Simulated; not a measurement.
Start of a relaxation of germanene on germanene on germanene on germanene (facing atoms over hollows or bridges; germanene a predicted or substrate-bound sheet, here free):

```yaml
crystal:
  lattice:
    - [4.02076, 0.00000, 0.00000]
    - [-2.01038, 3.48208, 0.00000]
    - [0.00000, 0.00000, 30.77000]
  atoms:
    - { symbol: Ge, position: [0.33333, 0.66667, 0.29249] }
    - { symbol: Ge, position: [0.66667, 0.33333, 0.31459] }
    - { symbol: Ge, position: [0.33333, 0.66667, 0.42346] }
    - { symbol: Ge, position: [0.00000, 0.00000, 0.44556] }
    - { symbol: Ge, position: [0.33333, 0.66667, 0.55444] }
    - { symbol: Ge, position: [0.66667, 0.33333, 0.57654] }
    - { symbol: Ge, position: [0.33333, 0.66667, 0.68541] }
    - { symbol: Ge, position: [0.00000, 0.00000, 0.70751] }
```

Calculation: PBE+D3(BJ) (plane waves to 420 eV, PAW). No spin–orbit coupling. Its k-point mesh 12×12×1, Fermi–Dirac width 0.05 eV. A dipole correction is on.

Held fixed: the whole cell; free forces relaxed under 0.012 eV/Å.

**Question.** What does it relax into, and how much energy is released?

**Answer.** The energy falls by 0.801 eV, and the end has space group P3m1, which the start had and the run cannot lower; the largest move of an atom within the cell is 1.943 Å (Ge2).

```yaml
crystal:
  lattice:
    - [4.02076, 0.00000, 0.00000]
    - [-2.01038, 3.48208, 0.00000]
    - [0.00000, 0.00000, 30.77000]
  atoms:
    - { symbol: Ge, position: [0.33333, 0.66667, 0.33666] }
    - { symbol: Ge, position: [0.66667, 0.33333, 0.37775] }
    - { symbol: Ge, position: [0.33333, 0.66667, 0.42814] }
    - { symbol: Ge, position: [0.00000, 0.00000, 0.48136] }
    - { symbol: Ge, position: [0.33333, 0.66667, 0.52553] }
    - { symbol: Ge, position: [0.66667, 0.33333, 0.57154] }
    - { symbol: Ge, position: [0.33333, 0.66667, 0.62286] }
    - { symbol: Ge, position: [0.00000, 0.00000, 0.65615] }
```
